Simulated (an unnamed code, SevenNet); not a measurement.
How well does each level of theory give the equilibrium volume per atom of LaBr₃ (P6₃/m, No. 176)?

Reference value: 30.98 Å³/atom (measured, temperature not stated, no zero-point or thermal correction, from a published cell, temperature and pressure not stated; literature value).

```json
[
 {"level (code)": "SevenNet-l3i5 (SevenNet)", "value (Å³/atom)": "…"},
 {"level (code)": "LDA (unnamed code)", "value (Å³/atom)": "29.05"},
 {"level (code)": "PBE (unnamed code)", "value (Å³/atom)": "32.33"},
 {"level (code)": "PBE-D3(BJ) (unnamed code)", "value (Å³/atom)": "…"},
 {"level (code)": "r²SCAN (unnamed code)", "value (Å³/atom)": "31.85"},
 {"level (code)": "r²SCAN-D4 (unnamed code)", "value (Å³/atom)": "31.30"},
 {"level (code)": "r²SCAN+rVV10 (unnamed code)", "value (Å³/atom)": "30.96"}
]
```

Fill in the missing entries.


- SevenNet-l3i5 (SevenNet), value (Å³/atom): 32.41
- PBE-D3(BJ) (unnamed code), value (Å³/atom): 30.63

Differences against the reference: SevenNet-l3i5 +4.6 %, LDA -6.2 %, PBE +4.4 %, PBE-D3(BJ) -1.1 %, r²SCAN +2.8 %, r²SCAN-D4 +1.0 %, r²SCAN+rVV10 -0.1 %.

The reference's temperature isn't stated, so close values are not ranked against it. Off by more than 3.8 % (a bound picked here): SevenNet-l3i5 (+4.6 %), LDA (-6.2 %), PBE (+4.4 %).

The reference has no zero-point or thermal correction, while the calculations are for a static lattice, so the differences are not the levels' errors alone. A static lattice is as a rule a little smaller than the measured one.  Cutoffs and k meshes differ between the levels. The unnamed code's density-functional and Hartree–Fock values are scalar-relativistic unless marked +SOC, with PAW data made under PBE.

Machine-learned potentials (SevenNet-l3i5) are trained on DFT data, which may include these solids.

Differences are worked out from the printed values.
